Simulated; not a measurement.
Ir: response to strain

The parent structure is Ir in the fcc (Cu type) structure (space group Fm-3m, No. 225; a = 3.8450 Å; relaxed with 0.1 eV smearing).

Strains are applied to the cell and any free atomic positions relax.

Calculations: r2SCAN, no spin-orbit coupling.

Candidates:
(a) isotropic strain +0.50 %
(b) isotropic strain +2.00 %
(c) isotropic strain +2.50 %
(d) isotropic strain +1.50 %

Notes on the quantities. energy relative to the base: free energy F.

**Question.** By roughly how many meV/atom does each strain raise the energy relative to the base? List them from the highest to the lowest.

**Answer.** (c) isotropic strain +2.50 % (+85 meV/atom), (b) isotropic strain +2.00 % (+55 meV/atom), (d) isotropic strain +1.50 % (+32 meV/atom), (a) isotropic strain +0.50 % (+3.7 meV/atom)

Whether these cells are dynamically stable was not tested. The final runs are not spin-polarised.
